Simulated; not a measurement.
Worked sum: energy of the reaction between neutral defects in Si (diamond, Fd-3m)

Consider the energy of the reaction between neutral defects in Si (diamond, Fd-3m). Reaction: cell B + cell C → cell A + 216 Si (diamond). The sign is products less reactants.

A: a supercell of 216 sites of Si (diamond, Fd-3m) with one empty Si site amid 4 Si; O off the lattice sites (2 Si at 1.66–1.68 Å); O off the lattice sites (2 Si at 1.68 Å); O off the lattice sites (2 Si at 1.65–1.67 Å); the closest two of these centres are 1.3 Å apart, the farthest 2.9 Å; spin state with PBE: run without spin.

B: a supercell of 216 sites of Si (diamond, Fd-3m) with O off the lattice sites (2 Si at 1.63 Å); spin state with PBE: run without spin.

C: a supercell of 216 sites of Si (diamond, Fd-3m) with one empty Si site amid 4 Si; two times O off the lattice sites (2 Si at 1.69 Å); the closest two of these centres are 1.3 Å apart, the farthest 2.5 Å; spin state with PBE: run without spin.

Setting: static, neutral cells (PAW) whose structures rest at the PBE level. The program runs with its default PAW set. Larger cells are relaxed from a start prepared with the learned potential CHGNet till forces fall under 0.03 eV/Å, which some starts already meet. A dispersion term (D3(BJ), or D4 for r2SCAN) was computed beside these levels and is taken off wherever the name lacks it. Space groups of crystals are read within 0.01 Å. Cell A has symmetry Cm within 0.02 Å and got no random move, so less symmetric positions, which may lie lower, weren't tried. Cell B has symmetry C2 within 0.02 Å and got no random move, so less symmetric positions, which may lie lower, weren't tried. Cell C has symmetry P-42m within 0.02 Å and got no random move, so less symmetric positions, which may lie lower, weren't tried.

Total energies of the cells in eV, at zero smearing width. They compare only within one column; the weights balance every element.

```
cell                atoms  weight            PBE
------------------  -----  ------  -------------
A: Si:3 O_i + V_Si    218      +1  -138399.55368
B: Si:O_i             217      −1  -137899.46366
C: Si:2 O_i + V_Si    217      −1  -137830.62177
Si (diamond)          216      +1  -137331.84105
```

PBE: (-138399.55368) − (-137899.46366) − (-137830.62177) + (-137331.84105) = -1.309 eV.

What follows from the PBE value: Per mole of the reaction as written, -1.309 eV × 96.485 = -126.3 kJ.
